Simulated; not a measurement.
A structure of wurtzite GaN strained to wurtzite AlN (strained as in a stack) off equilibrium:

```
CELL_PARAMETERS angstrom
      3.13025     0.00000     0.00000
     -1.56513     2.71088     0.00000
      0.00000     0.00000     5.31495
ATOMIC_POSITIONS crystal
  Ga 0.66667 0.33333 0.49963
  Ga 0.33333 0.66667 0.99963
  N  0.66667 0.33333 0.87637
  N  0.33333 0.66667 0.37637
```

The numbers are results of PBE (plane waves to 420 eV, PAW), not measurements. Scalar-relativistic, without spin–orbit coupling. Its k-point mesh 10×10×5, Fermi–Dirac width 0.01 eV.

Problem. What forces act on the atoms (eV/Å, in the order given), and what is the pressure?

Solution. 
```tsv
atom	Fx	Fy	Fz
Ga1	0.000	0.000	0.400
Ga2	0.000	0.000	0.400
N3	0.000	0.000	-0.400
N4	0.000	0.000	-0.400
```

Pressure: 8.46 GPa.
